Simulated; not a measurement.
Start of a relaxation of (Ga,In)As alloy cell Ga5In3As8 (zinc blende start), prepared with a machine-learned potential:

```
CELL_PARAMETERS angstrom
      0.00000     5.92760     5.92760
      5.92818    -0.00058     5.92818
      5.92760     5.92760     0.00000
ATOMIC_POSITIONS crystal
  Ga 0.99719 0.00297 0.99992
  Ga 0.99800 0.00601 0.49800
  In 0.00014 0.49548 0.00424
  In 0.00014 0.49548 0.50014
  Ga 0.49992 0.00297 0.99992
  Ga 0.49992 0.00297 0.49719
  Ga 0.50207 0.49379 0.00207
  In 0.50424 0.49548 0.50014
  As 0.13082 0.10785 0.13052
  As 0.13081 0.10785 0.63081
  As 0.13681 0.63719 0.11300
  As 0.11860 0.64421 0.61860
  As 0.62484 0.12548 0.12484
  As 0.63052 0.10785 0.63081
  As 0.61300 0.63719 0.11300
  As 0.61300 0.63719 0.63681
```

The numbers are results of PBE (plane waves to 420 eV, PAW), not measurements. No spin–orbit coupling. Its k-point mesh 4×4×4, Fermi–Dirac width 0.01 eV.

Held fixed: nothing of the cell; free forces relaxed under 0.03 eV/Å.

**Question.** What does it relax into, and how much energy is released?

**Answer.** The energy falls by 0.061 eV, and the end has space group R3m, which the start had and the run cannot lower.

```
CELL_PARAMETERS angstrom
      0.00000     5.91663     5.91663
      5.92177    -0.00514     5.92177
      5.91663     5.91663     0.00000
ATOMIC_POSITIONS crystal
  Ga 0.00085 0.99959 0.99978
  Ga 0.99959 0.00122 0.49959
  In 0.99985 0.49916 0.00114
  In 0.99985 0.49916 0.49985
  Ga 0.49978 0.99959 0.99978
  Ga 0.49978 0.99959 0.50085
  Ga 0.50020 0.49941 0.00020
  In 0.50114 0.49916 0.49985
  As 0.12954 0.11125 0.12967
  As 0.12954 0.11125 0.62954
  As 0.13506 0.63457 0.11518
  As 0.11964 0.64107 0.61964
  As 0.62513 0.12462 0.12513
  As 0.62967 0.11125 0.62954
  As 0.61518 0.63457 0.11518
  As 0.61518 0.63457 0.63506
```
